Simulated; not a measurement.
# (Si,Ge,C): C13Ge8Si11

A 32-atom cell of (Si,Ge,C) started in the diamond structure, site fractions Si 0.344, Ge 0.250, C 0.406, short-range order 0.00 among the nearest mixed sites (0 is random, a negative value favours unlike neighbours), space group P1 at the end, its cell sheared by up to 3° against the end member's.

These are PBE (plane waves to 420 eV, PAW) values and carry that method's errors. Spin–orbit coupling is left out; PBE gaps are too small against experiment. Its k-point mesh 3×3×3, Fermi–Dirac width 0.01 eV.

* **volume per atom**: 14.17 Å³
* **C–Si bonds (within 1.22 times the sum of covalent radii)**: 1.928 Å on average, from 1.811 to 2.045 (16)
* **Ge–Si bonds (within 1.22 times the sum of covalent radii)**: 2.388 Å on average, from 2.323 to 2.517 (12)
* **C–Ge bonds (within 1.22 times the sum of covalent radii)**: 2.096 Å on average, from 1.982 to 2.229 (11)
* **C–C bonds (within 1.22 times the sum of covalent radii)**: 1.499 Å on average, from 1.342 to 1.589 (9)
* **check of the structure type**: not passed: over a tenth of the atoms count other neighbours than the ideal type within 1.2 times their shortest bond (scaled by covalent radii), so no mixing enthalpy is given
* **PBE gap over the mesh and listed points off it**: 0.08 eV

```
CELL_PARAMETERS angstrom
     -4.93809     5.24124     4.97503
      4.69992    -4.85607     4.36621
      4.94497     4.84858    -4.60579
ATOMIC_POSITIONS crystal
  Si 0.99985 0.28377 0.71732
  C  0.04253 0.48507 0.48348
  C  0.96948 0.71807 0.17633
  Ge 0.22327 0.93625 0.66880
  Si 0.00259 0.99399 0.01977
  Si 0.21768 0.24023 0.45436
  Si 0.24887 0.48991 0.26017
  Ge 0.45584 0.73394 0.72754
  Ge 0.21698 0.79494 0.95011
  Ge 0.50756 0.97864 0.47368
  C  0.70390 0.32002 0.45770
  C  0.76389 0.52410 0.78676
  Si 0.49846 0.49958 0.01174
  Si 0.69608 0.69121 0.50412
  C  0.80863 0.08739 0.32047
  C  0.75388 0.26581 0.01711
  Si 0.25747 0.54056 0.00595
  C  0.18645 0.67452 0.66118
  Si 0.20228 0.93711 0.38398
  Ge 0.48909 0.18880 0.99756
  C  0.19581 0.23809 0.22975
  Si 0.50895 0.46668 0.73651
  C  0.48114 0.71639 0.48089
  Ge 0.74313 0.02135 0.03385
  C  0.67265 0.13055 0.37441
  Si 0.75060 0.27552 0.78881
  C  0.72185 0.49107 0.57754
  C  0.93771 0.71823 0.98076
  Ge 0.78238 0.78683 0.26931
  Ge 0.98698 0.99169 0.73477
  C  0.00785 0.28249 0.47811
  Si 0.96616 0.49721 0.23716
```
